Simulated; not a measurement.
# Convergence study of the k-point mesh for CdF2 (I4mm, 3 atoms in the cell)

```
CdF2
1.0
    0.00000     2.68691     2.68691
    2.68691     0.00000     2.68691
    2.68691     2.68691     0.00000
Cd F
1 2
Cartesian
  0.00000   0.00000   0.05000
  1.34346   1.34346   1.34346
  4.03037   4.03037   4.03037
```

Computed with PBEsol, PAW files made with PBE (plane waves).

Base settings: basis.ecutwfc = 420 eV; kpoints.mp_grid.grid = 8 8 8; hamiltonian.xc = pbesol; hamiltonian.pseudopotentials = {kind: paw} (the program's default PAW files); scf.occupations.method = fermi_dirac; scf.occupations.width = 0.02 eV.

The second cell is the first with its lattice scaled by 0.98.

Only quantities that move along the ladder and can be compared are tabulated.

The count of work is k-points × plane waves × bands × iterations; it is no time. 

The starting cell has typed, rounded lattice constants, without a prior relaxation at this level. Its lattice was rescaled by up to half a per cent. One atom was moved a little off its site on purpose. The program's pressure includes its estimate of the finite-basis (Pulay) stress.

```tsv
kpoints.mp_grid.grid	free energy less the last step's (meV/atom)	energy of the compressed cell less the first (meV/atom)	pressure (GPa)	largest difference of a force vector from the last step's (eV/Å)	gap on the mesh (eV)	count of work / last
2 2 2	39.16	22.92	1.25	0.008	3.010	0.0043
3 3 3	3.02	21.08	0.79	0.001	3.159	0.0064
4 4 4	0.38	21.08	0.76	0.001	2.958	0.014
5 5 5	0.15	21.05	0.76	0.000	3.041	0.019
6 6 6	0.04	21.12	0.76	0.000	2.978	0.032
7 7 7	-0.02	21.18	0.76	0.000	3.018	0.043
8 8 8	0.00	21.12	0.76	0.000	2.958	0.063
9 9 9	0.03	21.18	0.76	0.000	2.987	0.080
10 10 10	0.01	21.13	0.76	0.000	2.966	0.11
11 11 11	0.01	21.15	0.76	0.000	2.982	0.13
12 12 12	0.00	21.15	0.76	0.000	2.958	0.17
14 14 14	0.00	21.16	0.76	0.000	2.962	0.26
15 15 15	0.01	21.14	0.76	0.000	2.971	0.31
17 17 17	0.00	21.14	0.76	0.000	2.967	0.43
19 19 19	0.00	21.14	0.76	0.000	2.966	0.59
21 21 21	0.00	21.15	0.76	0.000	2.964	0.78
23 23 23	0.00	21.15	0.76	0.000	2.964	1.0
```

Coarsest kpoints.mp_grid.grid that holds the forces within 0.005 eV/Å of the last step, with all finer ones: 3 3 3, at 0.0064 of the last step's count of work; the step before is off by 0.008 eV/Å.

Coarsest kpoints.mp_grid.grid that holds the energy of the compressed cell less the first within 0.2 meV/atom of the last step, with all finer ones: 3 3 3, at 0.0064 of the last step's count of work; the step before is off by 1.8 meV/atom.

The energy difference between the two cells stays within 1 meV/atom of the last step's from 3 3 3 on, the total only from 4 4 4 on: much of the error is common to both cells and cancels.

The gap on the mesh jumps up and down from mesh to mesh; it is no smooth measure of convergence.

Keys are those of the program.
